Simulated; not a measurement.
Amorphous Al$_{32}$O$_{48}$, 80 atoms at 2.83 g/cm³, one PBE-relaxed geometry, zone centre. Methods: PBE, scalar-relativistic without spin-orbit coupling; r2SCAN, scalar-relativistic without spin-orbit coupling. Plane waves to 420 eV (r2SCAN 500 eV). At PBE the levels at the filled edge of the gap are localised (band-tail or defect states), and the nearest spread-out levels lie 4.1 eV apart at the zone centre. All rungs ran without spin polarisation.

A CHGNet melt-quench gave the starting glass, which DFT then relaxed. O atoms were pushed apart under 1.9 Å during the dynamics, to hinder bonds among them. The hot cell started wider than the set density and was brought back towards it in steps. It is the lowest in DFT energy of 2 quenches. It is a model cell: composition and starting density were chosen by hand, and all elements were melted together. No dispersion term was used. Its density started from a set value of 2.79 and ended at 2.83 g/cm³. Cooling (nominally 83 K/ps over its main leg) ran many orders faster than in experiment, which tends to leave more defects and strain. One small periodic cell is one sample of the glass; other quenches scatter about these values. The volume was free in the relaxation, at fixed shape. Stress components on the final sampling reach 0.9 GPa.

The relaxation ran on the zone centre alone. At PBE the level gap is 3.15 eV on a 2×2×2 Γ-centred mesh, and the spacing at the zone centre alone 3.14 eV.

Question: What zone-centre spacing does r2SCAN give, roughly?

Answer: 3.69 eV (+0.55 eV against PBE).

The highest filled and the lowest empty state spread over these numbers of atoms (participation numbers): PBE: 2.2 and 66.2; r2SCAN: 2.1 and 63.3.
